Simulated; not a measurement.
## Monolayer 1T PtS2 under -2 % biaxial strain

All values below come from PBE (plane waves to 420 eV, PAW).

Model: 3-atom slab, 12x12x1 mesh, Fermi-Dirac 0.025 eV, dipole correction, all atoms relaxed; held to the start's symmetry, so lower structures may exist; no spin, no spin-orbit, no U.

The gap of the slab on its k-mesh is 1.84 eV and the highest filled level below the top vacuum level comes out as 6.34 eV. The energy released by relaxation is 0.022 eV and the cost is about 30 core-seconds (a rough figure).
